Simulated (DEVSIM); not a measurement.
Structure: TaN/Ta2O5/p-Ge capacitor, at 250 K.

```tsv
layer (left to right)	material	thickness (nm)	Na (cm⁻³)
1	Ta2O5	18.0	-
2	Ge	500	1.4e18
```

Metal gate on the left, work function 4.4 eV. Fixed charge at the semiconductor interface 0 cm⁻² (in units of +e); no interface traps.

This is a model device: material constants are rounded textbook-type values typed into the input, and sizes, dopings and lifetimes were drawn at random. Values at 300 K; Nc and Nv go as T^1.5, mobilities as T to minus their exponent, the gap by Varshni's rule with the affinity fixed.

| parameter | Ta2O5 | Ge |
|---|---|---|
| gap (eV) | 4.4 | 0.664 |
| affinity (eV) | 3.3 | 4 |
| permittivity | 24 | 16 |
| Nc (cm⁻³) | - | 1.04e19 |
| Nv (cm⁻³) | - | 6e18 |
| Varshni α (eV/K) | - | 0.000477 |
| Varshni β (K) | - | 235 |

Simulated with DEVSIM: 1D Poisson equation in equilibrium, Boltzmann statistics, complete ionisation; no quantum confinement or tunnelling. Metal contacts follow the ideal Schottky-Mott rule: no Fermi-level pinning, no interface dipoles.

The Ta2O5 thickness was swept, all else fixed.

```json
[
 {"Ta2O5 thickness (μm)": "0.0072", "minimum of the low-frequency capacitance (μF/cm²)": "0.482", "capacitance of the dielectric stack (μF/cm²)": "2.95"},
 {"Ta2O5 thickness (μm)": "0.0099", "minimum of the low-frequency capacitance (μF/cm²)": "0.455", "capacitance of the dielectric stack (μF/cm²)": "2.15"},
 {"Ta2O5 thickness (μm)": "0.013", "minimum of the low-frequency capacitance (μF/cm²)": "0.424", "capacitance of the dielectric stack (μF/cm²)": "1.63"},
 {"Ta2O5 thickness (μm)": "0.015", "minimum of the low-frequency capacitance (μF/cm²)": "[?]", "capacitance of the dielectric stack (μF/cm²)": "1.42"},
 {"Ta2O5 thickness (μm)": "0.018", "minimum of the low-frequency capacitance (μF/cm²)": "0.388", "capacitance of the dielectric stack (μF/cm²)": "1.18"},
 {"Ta2O5 thickness (μm)": "0.022", "minimum of the low-frequency capacitance (μF/cm²)": "0.359", "capacitance of the dielectric stack (μF/cm²)": "0.966"}
]
```

Question: Fill in the missing entries.

Answer: 
- 0.015, minimum of the low-frequency capacitance (μF/cm²): 0.406
